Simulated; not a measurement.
Consider a (001) superlattice of 14 double layers of AlAs and 2 of GaAs (both in the zinc blende type), in-plane lattice that of AlAs; the cell holds Al14As16Ga2.

Computed with PBE (plane waves to 420 eV, PAW). Scalar-relativistic, without spin–orbit coupling; PBE gaps are too small against experiment. Its k-point mesh 8×8×1, Fermi–Dirac width 0.01 eV.

### Question
Predict its period and gap.

### Answer
The period is 45.84 Å, the in-plane lattice vector comes out as 4.051 Å and the PBE gap of the superlattice over the mesh and listed points off it is 1.37 eV.
